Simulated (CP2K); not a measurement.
**A short convergence ladder for InP (R3m, 2 atoms in the cell)**

```
InP
1.0
    4.13826     0.00000     0.00000
    2.06913     3.58384     0.00000
    2.06913     1.19461     3.37888
In P
1 1
Cartesian
  0.04083   0.02357   0.01667
  2.06913   1.19461   0.84472
```

Base method: LDA (Pade form), GPW, DZVP-MOLOPT-SR-GTH basis, GTH-PADE potentials (GTH_POTENTIALS) (CP2K 2026.2).

Base settings: CUTOFF = 500 Ry; REL_CUTOFF = 50 Ry; SMEAR/METHOD = FERMI_DIRAC; ELECTRONIC_TEMPERATURE = 232.09 K; KPOINTS/SCHEME = MONKHORST-PACK 3 3 3; XC_FUNCTIONAL = PADE; In/BASIS_SET = DZVP-MOLOPT-SR-GTH; In/POTENTIAL = GTH-PADE-q13; P/BASIS_SET = DZVP-MOLOPT-SR-GTH; P/POTENTIAL = GTH-PADE-q5.

**The setting rel cutoff**

The second cell is the first with its lattice scaled by 0.98.

The mesh stays at the base's, so the ladder's end is converged at best in this setting alone.

Only quantities that move along the ladder and can be compared are tabulated; the gap is left out on so coarse a mesh.

```tsv
REL_CUTOFF	free energy less the last step's (meV/atom)	energy of the compressed cell less the first (meV/atom)	pressure (GPa)	largest difference of a force vector from the last step's (eV/Å)
20 Ry	-4.45	26.64	0.58	0.024
30 Ry	-0.22	26.23	0.49	0.001
40 Ry	-0.01	26.26	0.48	0.000
100 Ry	0.00	26.27	0.48	0.000
```

Coarsest REL_CUTOFF that holds the energy of the compressed cell less the first within 0.2 meV/atom of the last step, with all finer ones: 30 Ry; the step before is off by 0.37 meV/atom.

Coarsest REL_CUTOFF that holds the free energy within 1 meV/atom of the last step, with all finer ones: 30 Ry; the step before is off by 4.5 meV/atom.

Coarsest REL_CUTOFF that holds the pressure within 0.05 GPa of the last step, with all finer ones: 30 Ry; the step before is off by 0.10 GPa.

The energy difference between the two cells stays within 1 meV/atom of the last step's from 20 Ry on, the total only from 30 Ry on: much of the error is common to both cells and cancels.

On the base run: the starting cell has typed, rounded lattice constants, without a prior relaxation at this level. Its lattice was rescaled by up to half a per cent. One atom was moved a little off its site on purpose. Values carry the incompleteness of an atom-centred basis.

Left out of this page: 1 run of the series unsound by tests on forces, stress, charge or solver warnings; 2 runs of the series outside the window shown, repeating another row's setting, or not comparable.
